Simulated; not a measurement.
We consider rutile ZnF₂, described by PBE (plane waves, PAW).

Numerical settings: plane-wave cutoff 520 eV, 8×8×12 k mesh (along the axes of the cell as run), Fermi–Dirac smearing 0.01 eV, scalar-relativistic PAW data made under PBE.

Cell (measured lattice):

```
ZnF2
1.0
    4.70400     0.00000     0.00000
    0.00000     4.70400     0.00000
    0.00000     0.00000     3.13400
Zn F
2 4
Direct
  0.00000   0.00000   0.00000
  0.50000   0.50000   0.50000
  0.30240   0.30240   0.00000
  0.80240   0.19760   0.50000
  0.19760   0.80240   0.50000
  0.69760   0.69760   0.00000
```

Estimate the band gap that the calculation returns.


- band gap = 3.56 eV (direct)

Measured, for comparison: band gap 7.5 ± 0.5 eV (temperature not stated, midpoint of the printed range; as tabulated in Kurzydłowski et al. (2020), arXiv:1912.01850). Computed (rounded) less measured: band gap not scored (a reference that its source doubts or gives as a wide range).

Note: cell and atoms aren't relaxed at this level (pressure 5.9 GPa).

The computed numbers hold no vibrational or temperature effects.

Computing time: very roughly 30 core-seconds.
